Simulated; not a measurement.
GaN: band gap against strain

GaN (zinc blende, F-43m, 11.763 Å³/atom at rest) under an equal strain ε in the (001) plane with the normal axis free, as in a coherent film. PBE in a plane-wave DFT program (PAW, default set), 420 eV, 12×12×12 Γ-centred mesh, Fermi-Dirac smearing 0.05 eV; ions are relaxed within the symmetry of each cell. Gaps are the smallest over the k-mesh and a band path, without spin-orbit coupling; in all rows the valence edge lies at Γ and the conduction edge at Γ.

Here s stands for strain and Eg for gap.

```
strain (%)  gap (eV)
----------  --------
-3.00              ?
-1.50          1.585
-1.00          1.571
-0.50          1.556
0.00           1.541
```

Fit Eg of the 4 rows that show it with a straight line. Means: s -0.75000, Eg 1.5633. About the means, the sum of products is -0.036750 and the sum of squares of s is 1.2500; the slope is their ratio. Least squares gives Eg = 1.5412 - 0.02940·s. Residuals (row less fit): -0.0003, 0.0004, 0.0001, -0.0002; standard error 0.0004 (degrees of freedom: 2). Over these rows the gap moves by -2.9 ± 0.03 eV per unit strain.

Task: Predict the withheld Eg at s = -3.00 from the fit, and compare with the calculation.

Result: Eg = 1.5412 - 0.02940 × (-3.0) = 1.6294 eV. The calculation gives 1.625 eV, 0.0044 eV below the prediction (5.2 % of the range of Eg in the table). The row lies outside the fitted rows, so this is an extrapolation. The fitted rows scatter only by rounding.

One order more, fitted to all 7 runs of the series, follows each within 0.001, so the miss is the next term of a smooth law. GaN is here a metastable form; wurtzite is the usual one. Rows are the converged runs of the series near zero and its far end; series whose fitted rows scatter by over a few per cent of the range, as at a crossing or softening among them, aren't shown in this form. Most that stay on the fit to the last digits aren't either.
